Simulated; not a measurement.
The reference is SiGe in the CsCl type structure (space group Pm-3m, No. 221; a = 3.2448 Å; a hypothetical phase, not in the database extracts checked; relaxed with 0.1 eV smearing). Axes: x, y, z lie along the cube axes.

Level of theory: plane-wave PAW DFT at the PBE level (unnamed code 420 eV), without spin-orbit coupling.

Before the change:

```
Quantity    Value
--------  -------
Pressure  0.0 GPa
```

Now apply this change: tensile biaxial strain of 1.76 % in the plane normal to [110], as in epitaxy on a mismatched substrate; the out-of-plane cell vector and the atoms relax.

Question: How does this affect the pressure, out-of-plane strain and energy relative to the base?

Answer: The pressure (mean of the normal stresses, compression positive) goes from zero to -0.3 GPa; the out-of-plane strain amounts to -2.73 %; the energy grows by 0.9 meV/atom.

Whether these cells are dynamically stable was not tested. The final runs are not spin-polarised. Both cells were run on an 18×18×18 k-mesh with 0.1 eV smearing. The pressure depends on these settings: a cubic cell with a = 3.2516 Å has 0.0 GPa on a 14×14×14 mesh with 0.05 eV smearing, but -0.5 GPa with the settings used here. The small pressure change is therefore uncertain.
